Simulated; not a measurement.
An input (PBE-D3(BJ), no spin-orbit coupling, earlier PAW set):

Input:
```yaml
crystal:
  lattice:
    - [4.4676658019, -5.6500593605, 0]
    - [4.4676658019, 5.6500593605, 0]
    - [-1.9323417135, 0, 5.3574713647]
  atoms:
    - { symbol: Sn, position: [0.3746786162, 0.6253213838, 0] }
    - { symbol: Sn, position: [0.0965070504, 0.3520528996, 0.355956719] }
    - { symbol: Sn, position: [0.6479471004, 0.9034929496, 0.644043281] }
    - { symbol: Sn, position: [0.2811845973, 0.043239623, 0.8386328253] }
    - { symbol: Sn, position: [0.956760377, 0.7188154027, 0.1613671747] }
    - { symbol: Sn, position: [0.6253062199, 0.3746937801, 0.5] }
    - { symbol: S, position: [0.6019692573, 0.3980307427, 0] }
    - { symbol: S, position: [0.2695805515, 0.0696130817, 0.333209362] }
    - { symbol: S, position: [0.9303869183, 0.7304194485, 0.666790638] }
    - { symbol: S, position: [0.0571957286, 0.2707413041, 0.8381755709] }
    - { symbol: S, position: [0.7292586959, 0.9428042714, 0.1618244291] }
    - { symbol: O, position: [0.4292248873, 0.5707751127, 0.5] }
basis: { ecutwfc: 420, ecutrho_ratio: 4, xc_grid: 2, fft_grid_basis: typed }
kpoints: { mp_grid: { grid: [5, 5, 6] } }
hamiltonian:
  xc: pbe
  dispersion: d3bj
  pseudopotentials: { paw: { folder: ./paw }, kind: paw }
scf: { occupations: { method: fermi_dirac, width: 0.05 }, convergence: { dr2_threshold: 0.0000000012 } }
output: { forces: true, stress: true }
checkpoint: { write: state.ck, write_every: 1000 }
```

Question: Which symmetry and how many k-points will the program report, and about how many plane waves at Γ?

Answer: Space group C2 (ITA 5) with 2 operations, k-points 48 of 150, and 5279 plane waves at Γ.

Each cell is one ordered arrangement of few atoms, which overstates ordering effects compared with a random alloy. Whether these cells are dynamically stable was not tested. The cell was made from SnS by this change: x(O) = 0.167, 12 atoms, C2. The program warned that a D3 coordination switch lies within reach, so dispersion energies are less smooth here.
